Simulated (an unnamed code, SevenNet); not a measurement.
For YOF (P4/nmm, No. 129, 6 atoms in the cell; start mp-10219), the machine-learned potential SevenNet-l3i5 (trained on PBE and PBE+U data) gives:

| Property | Result |
|---|---|
| lattice parameter a | 3.876 Å |
| c axis length | 5.518 Å |

**Question.** What does PBEsol (PAW; the unnamed code) give for the same quantities?

**Answer.** 
- lattice constant a: 3.811 Å (shrinks by 1.7 %)
- lattice parameter c: 5.422 Å (drops by 1.7 %)

Changes are worked out from the printed values.

Unless a cell is named, each level is at its own relaxed cell (SevenNet-l3i5 13.82, PBEsol 13.12 Å³/atom).

Caveats: the relaxation could not lower the start's symmetry, so the cell can be a saddle point above a distorted one (SevenNet-l3i5, PBEsol). The unnamed code's density-functional and Hartree–Fock values are scalar-relativistic unless marked +SOC, with PAW data made under PBE.

A start named mp-… is a Materials Project structure, which need not be a measured phase.
